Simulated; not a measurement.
For Y5Si3 (P6₃/mcm, No. 193; structure not from a measured cell), LDA (PAW) gives:

| Item | Result |
|---|---|
| lattice parameter a | 8.307 Å |
| lattice parameter c | 6.226 Å |

Q: What does PBE-D3(BJ) (PAW) give for the same quantities?

A: 
- lattice constant a: 8.373 Å (increases by 0.8 %)
- lattice parameter c: 6.281 Å (grows by 0.9 %)

Changes are worked out from the printed values.

Unless a cell is named, each level is at its own relaxed cell (LDA 23.25, PBE-D3(BJ) 23.83 Å³/atom).

Caveats: the relaxation could not lower the start's symmetry, so the cell can be a saddle point above a distorted one (LDA, PBE-D3(BJ)). The program's density-functional and Hartree–Fock values are scalar-relativistic unless marked +SOC, with PAW data made under PBE.
